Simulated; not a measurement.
## InP, response to strain

Base system: InP in the zinc blende structure (space group F-43m, No. 216; a = 5.959 Å). Axes: x, y, z lie along the cube axes.

Strains are applied to the cell and any free atomic positions relax; under biaxial strain the out-of-plane vector relaxes too.

All numbers come from PBE (plane waves to 420 eV, PAW, spin-orbit coupling left out).

Candidates:
(a) uniaxial strain ε_yy = +3.36 %
(b) isotropic strain −1.21 %
(c) biaxial strain −4.16 %, plane normal [111], relaxed out of plane

Notes on the quantities. energy relative to the base: free energy F.

Question: Order them by energy relative to the base, highest first.

Answer: (c) biaxial strain −4.16 %, plane normal [111], relaxed out of plane (+40 meV/atom), (a) uniaxial strain ε_yy = +3.36 % (+7.9 meV/atom), (b) isotropic strain −1.21 % (+6.8 meV/atom)

Whether these cells are dynamically stable was not tested.

The program is a quantum-chemistry and plane-wave code.
